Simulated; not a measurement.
Consider a 20-atom cell of Ba(Zr,Hf)S3 started in the GdFeO3-type perovskite structure, site fractions Zr 0.500, Hf 0.500, short-range order -1.00 in the first shell of the mixed sites (0 is random, a negative value favours unlike neighbours), space group P2_1/c at the end, an ordered arrangement that its symmetry holds. Its start:

```xyz
20
Lattice="0.0000 0.0004 7.0522 7.1119 0.0000 0.0000 0.0000 10.0251 0.0006" Properties=species:S:1:pos:R:3 pbc="T T T"
Ba     0.3117     2.5080     0.0788
Ba     6.8002     7.5175     6.9739
Ba     3.2443     7.5207     3.6052
Ba     3.8676     2.5048     3.4475
Zr     0.0000     0.0002     3.5261
Hf     3.5559     0.0000     0.0000
Zr     3.5559     5.0125     0.0003
Hf     0.0000     5.0127     3.5264
S      7.0563     2.5215     3.9827
S      0.0556     7.5040     3.0700
S      3.6115     7.5338     0.4569
S      3.5004     2.4917     6.5959
S      1.5159     9.6954     5.5807
S      5.5960     0.3301     1.4721
S      2.0639     0.3289     2.0293
S      5.0480     9.6966     5.0235
S      5.0718     5.3428     4.9985
S      2.0401     4.6827     2.0543
S      5.6199     4.6839     1.4971
S      1.4920     5.3416     5.5557
```

Values marked by level come from PBE (plane waves to 420 eV, PAW); PBE with spin-orbit coupling (plane waves to 420 eV, PAW); HSE06 (plane waves to 420 eV, PAW). Geometries and values that name no level are of the first. Values not marked SOC have no spin–orbit coupling; PBE gaps are too small against experiment. Its k-point mesh 3×3×2, Fermi–Dirac width 0.01 eV. HSE06 ran on meshes of its own (2×2×2); its edges and gaps are taken over the mesh and over extra points off it, mostly where PBE has its edges.

Question: Predict the alloy's volume, bond lengths and gap.

Answer: volume per atom: 25.07 Å³
Ba–S bonds: 3.300 Å on average, from 3.160 to 3.438 (32)
Ba–Hf bonds: 4.343 Å on average, from 4.079 to 4.638 (16)
Ba–Zr bonds: 4.343 Å on average, from 4.079 to 4.639 (16)
S–Zr bonds: 2.559 Å on average, from 2.551 to 2.566 (12)
PBE gap over the mesh and listed points off it: 1.15 eV
HSE06 gap (2×2×2 mesh): 1.94 eV
PBE+SOC gap over the mesh and listed points off it: 1.08 eV
